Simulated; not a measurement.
**VO2, alloy series**

At low temperature VO₂ is monoclinic, with paired V atoms; the reference here is its high-temperature rutile structure (space group P4_2/mnm, No. 136; computed as ferromagnetic, though the real phase is a paramagnetic metal).

```
VO2
1.0
    4.58364     0.00000     0.00000
    0.00000     4.58364     0.00000
    0.00000     0.00000     2.83858
V O
2 4
Cartesian
  0.00000   0.00000   0.00000
  2.29182   2.29182   1.41929
  1.37521   1.37521   0.00000
  3.66703   0.91661   1.41929
  0.91661   3.66703   1.41929
  3.20843   3.20843   0.00000
```

The other end (x = 1) is CrO2 in the rutile structure (space group P4_2/mnm, No. 136; ferromagnetic): 9.62 Å³/atom, gap zero.

Cr replaces a fraction x of V; each row is one arrangement (x, atoms in the cell, starting space group or random), fully relaxed.

Levels (PAW): PBE (420 eV, without spin-orbit coupling); r2SCAN (500 eV, without spin-orbit coupling).

The base cell above is that of PBE; each level relaxes its own structures.

```tsv
case	shortest interatomic distance, PBE	shortest interatomic distance, r2SCAN
x(Cr) = 0.25, 12 atoms, Immm	1.881 Å	(withheld)
x(Cr) = 0.5, 12 atoms, P-42_1m	1.848 Å	(withheld)
x(Cr) = 0.5, 12 atoms, Pmn2_1	1.817 Å	1.775 Å
```

### Question
Complete the table.

### Answer

- x(Cr) = 0.25, 12 atoms, Immm, shortest interatomic distance, r2SCAN: 1.864 Å
- x(Cr) = 0.5, 12 atoms, P-42_1m, shortest interatomic distance, r2SCAN: 1.821 Å

PBE lies above r2SCAN in every row, by 0.017 Å to 0.042 Å. They put the cases in the same order.

These are small ordered cells, not random alloys; other orderings at the same x differ. Whether these cells are dynamically stable was not tested. No Hubbard U is applied and the magnetic state is the run's own (V3CrO8 ferromagnetic; CrO2 ferromagnetic; VCrO4 ferromagnetic); all runs started ferromagnetic and antiferromagnetic orders were not tried, so another order may lie lower, with other distances, gaps and moments. A zero or small gap of VCrO4 can be the functional's error rather than a property of the material.
